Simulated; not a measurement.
# GaN-ML: number of layers

In-plane lattice of the free monolayer (facing Ga atop N and N atop Ga, held by symmetry; GaN-ML a predicted or substrate-bound sheet, here free).

Level of theory: PBE+D3(BJ) (plane waves to 420 eV, PAW). Scalar-relativistic, without spin–orbit coupling; PBE gaps are too small against experiment. A dipole correction is on.

| layers | registry | mean spacing (Å) | PBE gap (eV) | lowest direct gap (eV) | valence edge under vacuum (eV) |
|---|---|---|---|---|---|
| 3 | antiparallel, no shift | 2.50 | 2.26 | 2.54 | 5.34 |
| 4 | antiparallel, no shift | 2.50 | 2.18 | 2.55 | 5.26 |
| 5 | antiparallel, no shift | 2.50 | 2.11 | 2.48 | 5.19 |
| 6 | antiparallel, no shift | 2.51 | 2.06 | 2.34 | [?] |

Q: What belongs in the gaps?

A: 
- 6, valence edge under vacuum (eV): 5.16
